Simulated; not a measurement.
Start of a relaxation of bcc W (1 1 0) on silicon (0 0 1), 1 Cs added to 3 surface sites at each interface (film strained to the substrate, faces as cut), prepared with a machine-learned potential:

```yaml
crystal:
  lattice:
    - [5.47000, 0.00000, -0.01310]
    - [2.73500, 8.20500, -0.01405]
    - [1.51497, 1.10874, 33.43871]
  atoms:
    - { symbol: Si, position: [0.98869, 0.97598, 0.08390] }
    - { symbol: Si, position: [0.31114, 0.31762, 0.08305] }
    - { symbol: Si, position: [0.64604, 0.64694, 0.08280] }
    - { symbol: Si, position: [0.20752, 0.12680, 0.04552] }
    - { symbol: Si, position: [0.36125, 0.54926, 0.04715] }
    - { symbol: Si, position: [0.94372, 0.75619, 0.04820] }
    - { symbol: Si, position: [0.46643, 0.97307, 0.16535] }
    - { symbol: Si, position: [0.79396, 0.30304, 0.16521] }
    - { symbol: Si, position: [0.12881, 0.63727, 0.16525] }
    - { symbol: Si, position: [0.64080, 0.14290, 0.12327] }
    - { symbol: Si, position: [0.96521, 0.47349, 0.12425] }
    - { symbol: Si, position: [0.31379, 0.80974, 0.12496] }
    - { symbol: Si, position: [0.94456, 0.96243, 0.24671] }
    - { symbol: Si, position: [0.27677, 0.29575, 0.24673] }
    - { symbol: Si, position: [0.61045, 0.62896, 0.24663] }
    - { symbol: Si, position: [0.12114, 0.13327, 0.20584] }
    - { symbol: Si, position: [0.45287, 0.46606, 0.20589] }
    - { symbol: Si, position: [0.78886, 0.79984, 0.20598] }
    - { symbol: Si, position: [0.42470, 0.95309, 0.32826] }
    - { symbol: Si, position: [0.76030, 0.28690, 0.32828] }
    - { symbol: Si, position: [0.09162, 0.62016, 0.32835] }
    - { symbol: Si, position: [0.60190, 0.12455, 0.28756] }
    - { symbol: Si, position: [0.93542, 0.45785, 0.28748] }
    - { symbol: Si, position: [0.26800, 0.79118, 0.28750] }
    - { symbol: Si, position: [0.90283, 0.94170, 0.40963] }
    - { symbol: Si, position: [0.25047, 0.27777, 0.40970] }
    - { symbol: Si, position: [0.57504, 0.60906, 0.41078] }
    - { symbol: Si, position: [0.08466, 0.11491, 0.36892] }
    - { symbol: Si, position: [0.41949, 0.44976, 0.36884] }
    - { symbol: Si, position: [0.74780, 0.78004, 0.36898] }
    - { symbol: Si, position: [0.27332, 0.99563, 0.48616] }
    - { symbol: Si, position: [0.85682, 0.20291, 0.48708] }
    - { symbol: Si, position: [0.01483, 0.62118, 0.48876] }
    - { symbol: Si, position: [0.57037, 0.10528, 0.45155] }
    - { symbol: Si, position: [0.90559, 0.43356, 0.45074] }
    - { symbol: Si, position: [0.22918, 0.77511, 0.45054] }
    - { symbol: W, position: [0.32097, 0.46158, 0.67246] }
    - { symbol: W, position: [0.81997, 0.46115, 0.67212] }
    - { symbol: W, position: [0.48731, 0.79562, 0.67222] }
    - { symbol: W, position: [0.98683, 0.79385, 0.67215] }
    - { symbol: W, position: [0.65466, 0.12799, 0.67226] }
    - { symbol: W, position: [0.15239, 0.12809, 0.67237] }
    - { symbol: W, position: [0.72463, 0.28658, 0.73483] }
    - { symbol: W, position: [0.22477, 0.28633, 0.73479] }
    - { symbol: W, position: [0.89092, 0.61939, 0.73479] }
    - { symbol: W, position: [0.39140, 0.62022, 0.73488] }
    - { symbol: W, position: [0.05797, 0.95292, 0.73480] }
    - { symbol: W, position: [0.55806, 0.95347, 0.73487] }
    - { symbol: W, position: [0.12808, 0.11042, 0.80204] }
    - { symbol: W, position: [0.62826, 0.11120, 0.80216] }
    - { symbol: W, position: [0.29493, 0.44418, 0.80209] }
    - { symbol: W, position: [0.79472, 0.44387, 0.80206] }
    - { symbol: W, position: [0.46088, 0.77750, 0.80217] }
    - { symbol: W, position: [0.96155, 0.77816, 0.80181] }
    - { symbol: W, position: [0.53317, 0.93594, 0.86482] }
    - { symbol: W, position: [0.03183, 0.93555, 0.86471] }
    - { symbol: W, position: [0.69902, 0.27011, 0.86478] }
    - { symbol: W, position: [0.19959, 0.26795, 0.86448] }
    - { symbol: W, position: [0.86567, 0.60399, 0.86397] }
    - { symbol: W, position: [0.36524, 0.60201, 0.86469] }
    - { symbol: Cs, position: [0.30977, 0.28827, 0.56443] }
    - { symbol: Cs, position: [0.92347, 0.46093, 0.97065] }
```

All values below come from PBE (plane waves to 420 eV, PAW). No spin–orbit coupling; the runs are not spin-polarised. Its k-point mesh 5×3×1, Fermi–Dirac width 0.05 eV.

Held fixed: cell quantities a, b, gamma; free forces relaxed under 0.04 eV/Å.

Task: What does it relax into, and how much energy is released?

Result: The energy falls by 0.935 eV, and the end has space group P1.

```yaml
crystal:
  lattice:
    - [5.46988, 0.00002, -0.03898]
    - [2.73507, 8.20499, 0.00094]
    - [1.35845, 1.22324, 34.16041]
  atoms:
    - { symbol: Si, position: [0.98062, 0.00035, 0.08590] }
    - { symbol: Si, position: [0.28039, 0.33032, 0.08571] }
    - { symbol: Si, position: [0.62662, 0.65112, 0.08723] }
    - { symbol: Si, position: [0.30577, 0.08725, 0.05429] }
    - { symbol: Si, position: [0.36451, 0.54896, 0.04626] }
    - { symbol: Si, position: [0.97505, 0.74394, 0.06659] }
    - { symbol: Si, position: [0.45691, 0.98141, 0.16773] }
    - { symbol: Si, position: [0.78161, 0.30543, 0.16841] }
    - { symbol: Si, position: [0.12005, 0.64163, 0.16600] }
    - { symbol: Si, position: [0.62211, 0.15157, 0.12502] }
    - { symbol: Si, position: [0.94937, 0.47481, 0.12821] }
    - { symbol: Si, position: [0.30478, 0.81942, 0.12806] }
    - { symbol: Si, position: [0.94433, 0.96244, 0.24762] }
    - { symbol: Si, position: [0.27611, 0.29652, 0.24768] }
    - { symbol: Si, position: [0.61092, 0.63026, 0.24683] }
    - { symbol: Si, position: [0.11482, 0.13591, 0.20790] }
    - { symbol: Si, position: [0.44405, 0.46944, 0.20737] }
    - { symbol: Si, position: [0.78531, 0.80383, 0.20687] }
    - { symbol: Si, position: [0.43035, 0.94904, 0.32790] }
    - { symbol: Si, position: [0.77179, 0.28338, 0.32736] }
    - { symbol: Si, position: [0.10089, 0.61687, 0.32687] }
    - { symbol: Si, position: [0.60473, 0.12260, 0.28792] }
    - { symbol: Si, position: [0.93964, 0.45635, 0.28705] }
    - { symbol: Si, position: [0.27137, 0.79038, 0.28716] }
    - { symbol: Si, position: [0.91080, 0.93348, 0.40671] }
    - { symbol: Si, position: [0.26617, 0.27812, 0.40655] }
    - { symbol: Si, position: [0.59332, 0.60111, 0.40968] }
    - { symbol: Si, position: [0.09558, 0.11122, 0.36877] }
    - { symbol: Si, position: [0.43420, 0.44727, 0.36632] }
    - { symbol: Si, position: [0.75873, 0.77136, 0.36705] }
    - { symbol: Si, position: [0.24102, 0.00925, 0.46819] }
    - { symbol: Si, position: [0.85129, 0.20438, 0.48844] }
    - { symbol: Si, position: [0.91186, 0.66515, 0.48081] }
    - { symbol: Si, position: [0.58933, 0.10211, 0.44754] }
    - { symbol: Si, position: [0.93515, 0.42307, 0.44902] }
    - { symbol: Si, position: [0.23499, 0.75294, 0.44879] }
    - { symbol: W, position: [0.31370, 0.46266, 0.67308] }
    - { symbol: W, position: [0.81416, 0.46216, 0.67284] }
    - { symbol: W, position: [0.48029, 0.79664, 0.67295] }
    - { symbol: W, position: [0.98023, 0.79660, 0.67294] }
    - { symbol: W, position: [0.64714, 0.13056, 0.67292] }
    - { symbol: W, position: [0.14741, 0.13022, 0.67302] }
    - { symbol: W, position: [0.72263, 0.28663, 0.73536] }
    - { symbol: W, position: [0.22253, 0.28660, 0.73534] }
    - { symbol: W, position: [0.88928, 0.62029, 0.73529] }
    - { symbol: W, position: [0.38953, 0.62025, 0.73530] }
    - { symbol: W, position: [0.05561, 0.95310, 0.73531] }
    - { symbol: W, position: [0.55578, 0.95305, 0.73529] }
    - { symbol: W, position: [0.13043, 0.10951, 0.80068] }
    - { symbol: W, position: [0.63050, 0.10945, 0.80068] }
    - { symbol: W, position: [0.29756, 0.44318, 0.80063] }
    - { symbol: W, position: [0.79709, 0.44300, 0.80062] }
    - { symbol: W, position: [0.46396, 0.77674, 0.80067] }
    - { symbol: W, position: [0.96428, 0.77665, 0.80066] }
    - { symbol: W, position: [0.53956, 0.93296, 0.86304] }
    - { symbol: W, position: [0.03956, 0.93304, 0.86302] }
    - { symbol: W, position: [0.70599, 0.26744, 0.86307] }
    - { symbol: W, position: [0.20611, 0.26722, 0.86294] }
    - { symbol: W, position: [0.87238, 0.59974, 0.86279] }
    - { symbol: W, position: [0.37274, 0.59916, 0.86321] }
    - { symbol: Cs, position: [0.29124, 0.30051, 0.56155] }
    - { symbol: Cs, position: [0.92616, 0.44647, 0.97419] }
```
